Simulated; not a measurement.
Take ZnS in the zinc blende structure (space group F-43m, No. 216; a = 5.3904 Å) as the base. Axes: x, y, z lie along the cube axes.

Computed with r2SCAN, spin-orbit coupling left out, earlier PAW set.

A first run, uniaxial strain ε_yy = +0.56 %, with the other cell strains held at zero, gives tensile stresses of 0.598 GPa along y and 0.353 GPa along x and z. A second run applies biaxial strain −1.25 %, plane normal [001], relaxed out of plane.

Question: What does linear elasticity predict for −ε⊥/ε∥ in the second run, and what does the run give?

Answer: Linear elasticity: 2 C12/C11 = 2 × 0.353/0.598 = 1.18, since the first run's stresses along x and y stand in the ratio C12/C11. The second run gives 1.18 as well.

Stability against distortions was not tested.
